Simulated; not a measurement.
A structure of Sn 18R (hcccch) (a stacking that need not occur in nature) off equilibrium:

```
CELL_PARAMETERS angstrom
      4.70726     0.00000     0.00000
     -2.35363     4.07661     0.00000
      0.00000     0.00000    69.18229
ATOMIC_POSITIONS crystal
  Sn 0.00000 0.00000 0.00000
  Sn 0.00000 0.00000 0.04167
  Sn 0.66667 0.33333 0.05556
  Sn 0.66667 0.33333 0.09722
  Sn 0.33333 0.66667 0.11111
  Sn 0.33333 0.66667 0.15278
  Sn 0.00000 0.00000 0.16667
  Sn 0.00000 0.00000 0.20833
  Sn 0.66667 0.33333 0.22222
  Sn 0.66667 0.33333 0.26389
  Sn 0.33333 0.66667 0.27778
  Sn 0.33333 0.66667 0.31944
  Sn 0.66667 0.33333 0.33333
  Sn 0.66667 0.33333 0.37500
  Sn 0.33333 0.66667 0.38889
  Sn 0.33333 0.66667 0.43056
  Sn 0.00000 0.00000 0.44444
  Sn 0.00000 0.00000 0.48611
  Sn 0.66667 0.33333 0.50000
  Sn 0.66667 0.33333 0.54167
  Sn 0.33333 0.66667 0.55556
  Sn 0.33333 0.66667 0.59722
  Sn 0.00000 0.00000 0.61111
  Sn 0.00000 0.00000 0.65278
  Sn 0.33333 0.66667 0.66667
  Sn 0.33333 0.66667 0.70833
  Sn 0.00000 0.00000 0.72222
  Sn 0.00000 0.00000 0.76389
  Sn 0.66667 0.33333 0.77778
  Sn 0.66667 0.33333 0.81944
  Sn 0.33333 0.66667 0.83333
  Sn 0.33333 0.66667 0.87500
  Sn 0.00000 0.00000 0.88889
  Sn 0.00000 0.00000 0.93056
  Sn 0.66667 0.33333 0.94444
  Sn 0.66667 0.33333 0.98611
```

All values below come from PBE (plane waves to 420 eV, PAW). Spin–orbit coupling is left out. Its k-point mesh 12×12×1, Fermi–Dirac width 0.01 eV.

Q: What forces act on the atoms (eV/Å, in the order given), and what is the pressure?

A: 
```tsv
atom	Fx	Fy	Fz
Sn1	0.000	0.000	-0.056
Sn2	0.000	0.000	0.068
Sn3	0.000	0.000	0.019
Sn4	0.000	0.000	-0.004
Sn5	0.000	0.000	-0.008
Sn6	0.000	0.000	0.008
Sn7	0.000	0.000	-0.008
Sn8	0.000	0.000	0.008
Sn9	0.000	0.000	0.004
Sn10	0.000	0.000	-0.019
Sn11	0.000	0.000	-0.068
Sn12	0.000	0.000	0.056
Sn13	0.000	0.000	-0.056
Sn14	0.000	0.000	0.068
Sn15	0.000	0.000	0.019
Sn16	0.000	0.000	-0.004
Sn17	0.000	0.000	-0.008
Sn18	0.000	0.000	0.008
Sn19	0.000	0.000	-0.008
Sn20	0.000	0.000	0.008
Sn21	0.000	0.000	0.004
Sn22	0.000	0.000	-0.019
Sn23	0.000	0.000	-0.068
Sn24	0.000	0.000	0.056
Sn25	0.000	0.000	-0.056
Sn26	0.000	0.000	0.068
Sn27	0.000	0.000	0.019
Sn28	0.000	0.000	-0.004
Sn29	0.000	0.000	-0.008
Sn30	0.000	0.000	0.008
Sn31	0.000	0.000	-0.008
Sn32	0.000	0.000	0.008
Sn33	0.000	0.000	0.004
Sn34	0.000	0.000	-0.019
Sn35	0.000	0.000	-0.068
Sn36	0.000	0.000	0.056
```

Pressure: -0.09 GPa.
